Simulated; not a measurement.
**A computed series for ZrSe2: response to strain**

Base system: ZrSe2 in the CdI2 type structure (space group P-3m1, No. 164; a = 3.7351 Å, c = 6.0310 Å; layered, stacked along the Cartesian z axis). Axes: x lies along a and z along c of the hexagonal cell.

Strains are applied to the cell and any free atomic positions relax; under biaxial strain the out-of-plane vector relaxes too.

Method: PBE-D3(BJ), no spin-orbit coupling, earlier PAW set.

```csv
change,band gap,space group,shortest interatomic distance
base,zero,P-3m1 (No. 164),2.684 Å
"biaxial strain +2.27 %, plane normal [001], relaxed out of plane",[?],P-3m1 (No. 164),[?]
isotropic strain −3.65 %,zero,P-3m1 (No. 164),2.647 Å
isotropic strain +1.22 %,0.18 eV,P-3m1 (No. 164),2.696 Å
uniaxial strain ε_xx = −0.69 %,zero,C2/m (No. 12),2.680 Å
uniaxial strain ε_yy = −0.65 %,zero,C2/m (No. 12),[?]
```

Problem. Some entries are withheld; estimate them.

Solution. 
- biaxial strain +2.27 %, plane normal [001], relaxed out of plane, band gap: 0.12 eV
- biaxial strain +2.27 %, plane normal [001], relaxed out of plane, shortest interatomic distance: 2.701 Å
- uniaxial strain ε_yy = −0.65 %, shortest interatomic distance: 2.679 Å

No phonon test of stability was made. The final runs are not spin-polarised. Gaps under 0.05 eV, about the width of the smearing, are given as zero. A zero or small gap of ZrSe2 can be the functional's error rather than a property of the material.
